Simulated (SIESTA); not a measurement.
```
CELL_PARAMETERS angstrom
      2.32635    -2.33977     0.00000
      2.32635     2.33977     0.00000
      0.00000     0.00000     5.56411
ATOMIC_POSITIONS crystal
  Ag 0.50000 0.00000 0.52696
  Ag 0.00000 0.50000 0.00000
  O  0.00000 0.00000 0.25000
  O  0.00000 0.00000 0.75000
```

Computed with LDA PW92, numerical atomic orbitals TZP, PseudoDojo LDA standard norm-conserving potentials (rewritten from UPF to PSML) (SIESTA).

The set-up and first iterations of a SIESTA log for AgO (P2, 4 atoms in the cell):

```
reinit: Reading from file input.fdf

reinit: System Name: AgO
reinit: System Label: siesta

coor:   Atomic-coordinates input format  =     Cartesian coordinates
coor:                                          (in Angstroms)

siesta: Atomic coordinates (Bohr) and species
siesta:      2.19809  -2.21077   5.54078  1        1
siesta:      2.19809   2.21077   0.00000  1        2
siesta:      0.00000   0.00000   2.62866  2        3
siesta:      0.00000   0.00000   7.88598  2        4

siesta: System type = bulk

initatomlists: Number of atoms, orbitals, and projectors:      4    84    62

siesta: ******************** Simulation parameters ****************************
redata: Spin configuration                          = none
redata: Time-Reversal Symmetry                      = T
redata: Number of Atomic Species                    =        2
redata: Mesh Cutoff                                 =   350.0000 Ry
   [... lines left out ...]
diag: Parallel block-size                           = 64
diag: Parallel distribution                         =     1 x     1
diag: Used triangular part                          = Lower
diag: Absolute tolerance                            =  0.100E-15
diag: Orthogonalization factor                      =  0.100E-05
diag: Memory factor                                 =  1.0000

superc: Internal auxiliary supercell:     5 x     5 x     3  =      75
superc: Number of atoms, orbitals, and projectors:    300   6300   4650

                        Begin FIRE opt. move =      0

superc: Internal auxiliary supercell:     5 x     5 x     3  =      75
superc: Number of atoms, orbitals, and projectors:    300   6300   4650

outcell: Unit cell vectors (Ang):
        2.326355   -2.339775    0.000000
        2.326355    2.339775    0.000000
        0.000000    0.000000    5.564107

outcell: Cell vector modules (Ang)   :    3.299466    3.299466    5.564107
outcell: Cell angles (23,13,12) (deg):     90.0000     90.0000     90.3296
outcell: Cell volume (Ang**3)        :     60.5725
new_DM -- step:     1
Initializing Density Matrix...

Attempting to read DM from file... Failed...
DM filled with atomic data:

InitMesh: MESH = 40 x 40 x 64 = 102400
InitMesh: Mesh cutoff (required, used) =   350.000   365.655 Ry

stepf: Methfessel-Paxton step function
       Using Hermite-Gauss polynomials of order  0
        iscf     Eharris(eV)        E_KS(eV)     FreeEng(eV)     dDmax    Ef(eV) dHmax(eV)
   scf:    1    -9237.981800    -9297.117989    -9297.129984  1.347996 -1.337322 21.608247
   scf:    2    -9331.337067    -9325.246726    -9325.255401  0.772900 -3.118907  5.023653
   scf:    3    -9325.515977    -9325.774986    -9325.786211  0.089198 -3.624707  2.517908
   scf:    4    -9325.876712    -9325.975135    -9325.985820  0.040990 -3.772343  1.242895
   scf:    5    -9326.044366    -9326.028374    -9326.039926  0.030288 -3.933768  0.116874
   scf:    6    -9326.029999    -9326.029298    -9326.040747  0.002462 -3.942501  0.051250
   scf:    7    -9326.031013    -9326.030235    -9326.041688  0.008387 -3.962964  0.031012
```

Problem. The atoms are relaxed by FIRE in a fixed cell, with a limit of 40 steps and a force threshold of 0.001 eV/Ang. Will this run converge, and how will it end?

Solution. The relaxation ended unconverged: it reached its limit of 40 steps with a largest force component of 0.0015 eV/Ang, just above the threshold of 0.001 eV/Ang. The self-consistent cycle itself converges, as the first step shows. The log goes on:

```
   scf:    8    -9326.030348    -9326.030306    -9326.041746  0.001467 -3.958195  0.002751
   scf:    9    -9326.030292    -9326.030299    -9326.041749  0.000351 -3.959557  0.000863
   scf:   10    -9326.030299    -9326.030299    -9326.041749  0.000040 -3.959657  0.000455
SCF Convergence by DM+H criterion
max |DM_out - DM_in|         :     0.0000398305
max |H_out - H_in|      (eV) :     0.0004550264
SCF cycle converged after 10 iterations

Using DM_out to compute the final energy and forces

siesta: E_KS(eV) =            -9326.0303

siesta: E_KS - E_eggbox =     -9326.0303

siesta: Atomic forces (eV/Ang):
     1   -0.000000    0.000000   -1.773933
     2    0.000000    0.000000    0.412233
     3   -0.000000    0.000000    0.459319
     4    0.000000   -0.000000    0.897371
   Tot   -0.000000    0.000000   -0.005009
   Max    1.773933
   Res    0.600904    sqrt( Sum f_i^2 / 3N )
   Max    1.773933    constrained

Stress tensor Voigt[x,y,z,yz,xz,xy] (kbar):      113.55      114.55      142.33        0.00       -0.00       16.90
(Free)E + p*V (eV/cell)    -9330.7100
Target enthalpy (eV/cell)    -9326.0417
FIRE: No of elements:     12

                        Begin FIRE opt. move =     40

   [... lines left out ...]
outcell: Cell volume (Ang**3)        :     60.5725
        iscf     Eharris(eV)        E_KS(eV)     FreeEng(eV)     dDmax    Ef(eV) dHmax(eV)
siesta: FreeEng =     -9326.175618
   [... lines left out ...]

siesta: Stress tensor (static) (eV/Ang**3):
siesta:     0.078983   -0.000000    0.000000
siesta:    -0.000000    0.079665   -0.000000
siesta:     0.000000    0.000000    0.093918

siesta: Cell volume =         60.572508 Ang**3

siesta: Pressure (static):
siesta:                Solid            Molecule  Units
siesta:          -0.00091693         -0.00091712  Ry/Bohr**3
siesta:          -0.08418854         -0.08420626  eV/Ang**3
siesta:        -134.88491371       -134.91329993  kBar
```

The starting cell comes from a database of computed structures (which also holds hypothetical and non-ambient phases and stackings), without a prior relaxation at this level. Its lattice was rescaled by up to half a per cent. For this run, on top of that: one atom moved by 0.15 angstrom. Values carry the incompleteness of an atom-centred basis.

The run was DFT, LDA PW92, numerical atomic orbitals TZP, PseudoDojo LDA standard norm-conserving potentials (rewritten from UPF to PSML). Main settings of its input:

XC.functional: LDA
XC.authors: PW92
potentials: PseudoDojo LDA standard
PAO.BasisSize: TZP
PAO.EnergyShift: 0.01 Ry
MeshCutoff: 350 Ry
kgrid.MonkhorstPack: 5 5 3
OccupationFunction: MP
OccupationMPOrder: 0
ElectronicTemperature: 1160.45 K
MaxSCFIterations: 150
SCF.Mixer.Method: Pulay
